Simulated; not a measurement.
## Alloy series in Pt

Take Pt in the fcc (Cu type) structure (space group Fm-3m, No. 225) as the base.

Pt is modelled in the cubic space group Fm-3m (No. 225), the fcc (Cu type) structure, Pearson symbol cF4. Lattice parameters: a = 3.9403 Å, b = 3.9403 Å, c = 3.9403 Å, α = 90.00°, β = 90.00°, γ = 90.00°. Pt on 4a sees 12 Pt at 2.786 Å (cuboctahedral). (Neighbours: up to the widest gap in distance over summed covalent radii, below 1.35, at either atom.)
(The calculation used a cell of 1 atom; values per cell refer to that cell.)

The other end (x = 1) is Ir in the fcc (Cu type) structure (space group Fm-3m, No. 225): 14.20 Å³/atom, gap zero.

Ir replaces a fraction x of Pt; each row is one arrangement (x, atoms in the cell, starting space group or random), fully relaxed.

Method: r2SCAN, PAW, 500 eV (scalar-relativistic without spin-orbit coupling).

Notes on the quantities. mixing energy: to 0.01 eV only: unlike meshes or grids.

| case | density | mixing energy |
|---|---|---|
| base | 21.18 g/cm³ | – |
| x(Ir) = 0.25, 4 atoms, Pm-3m | 21.50 g/cm³ | +0.09 eV/atom |
| x(Ir) = 0.333, 3 atoms, I4/mmm | 21.58 g/cm³ | +0.08 eV/atom |
| x(Ir) = 0.333, 3 atoms, Immm | 21.61 g/cm³ | +0.10 eV/atom |
| x(Ir) = 0.5, 4 atoms, Pmmn | 21.82 g/cm³ | +0.05 eV/atom |
| x(Ir) = 0.5, 2 atoms, R-3m | 21.83 g/cm³ | +0.09 eV/atom |
| x(Ir) = 0.5, 4 atoms, C2/m | 21.81 g/cm³ | … |
| x(Ir) = 0.75, 4 atoms, Cmmm | 22.15 g/cm³ | +0.08 eV/atom |

### Question
Estimate the withheld mixing energy. It depends on the ordering as well as on x, so the other rows give only a likely range, not a unique value.

### Answer

- x(Ir) = 0.5, 4 atoms, C2/m, mixing energy: +0.07 eV/atom

Each cell is one ordered arrangement of few atoms, which overstates ordering effects compared with a random alloy. Whether these cells are dynamically stable was not tested. All final runs are without spin polarisation. An odd electron count without spin: IrPt3, IrPt2, IrPt and Ir3Pt. IrPt2 has a high density of states at the Fermi level and may be magnetic at this level.
